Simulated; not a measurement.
Consider ZnS in the wurtzite structure (space group P6_3mc, No. 186; a = 3.8061 Å, c = 6.2447 Å).

All numbers come from r2SCAN, PAW, 500 eV (no spin-orbit coupling).

Carriers are added at fixed cell with a uniform background; the Fermi–Dirac width is that of 300 K.

One change was made to it. Results:

```csv
quantity,base,after
gap between the host's bands,2.78 eV,2.66 eV
Fermi level relative to the doped band's edge (positive inside the band; to 0.05 eV),–,+1.40 eV
gap character,direct at Γ,direct at Γ
```

### Question
Name the change that was made.
A) electrons 1.0×10^21 cm⁻³
B) holes 7.0×10^21 cm⁻³
C) electrons 7.0×10^21 cm⁻³

### Answer
C, electrons 7.0×10^21 cm⁻³. For comparison, the Fermi level from band edge in the other runs: electrons 1.0×10^21 cm⁻³ gives +1.00 eV; holes 7.0×10^21 cm⁻³ gives +0.60 eV.

Carriers are added with a uniform compensating background; total energy and stress of such cells depend on the potential's zero and are not compared; many-body gap narrowing is missing at this level. No phonon test of stability was made.
